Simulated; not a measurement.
The parent structure is InAs in the zinc blende structure (space group F-43m, No. 216).

```yaml
crystal:
  lattice:
    - [0.00000, 3.09316, 3.09316]
    - [3.09316, 0.00000, 3.09316]
    - [3.09316, 3.09316, 0.00000]
  atoms:
    - { symbol: As, position: [0.75000, 0.75000, 0.75000] }
    - { symbol: In, position: [0.00000, 0.00000, 0.00000] }
```

Cartesian axes are those of the cell as printed.

Computed with PBE (PAW; 420 eV plane waves; scalar-relativistic without spin-orbit coupling).

For the base:

```
Quantity                        Result
-----------------------------  -------
Shortest interatomic distance  2.679 Å
```

Modification: a pure shear with ε_xy = ε_yx = 0.0096, atoms relaxed at fixed cell.

How does this affect the valley order, energy relative to the base and shortest interatomic distance?

The valley order (the lowest conduction-band minima on the path, energy above the VBM, named in the base's zone) amounts to Γ 0.02 eV; L along [1-11] 0.71 eV; L along [11-1] 0.85 eV; the energy goes up by 1.1 meV/atom; the shortest interatomic distance falls by 0.006 Å (2.679 Å → 2.673 Å).

The cells carry an imposed strain or load. Stability against distortions was not tested. All final runs are without spin polarisation.
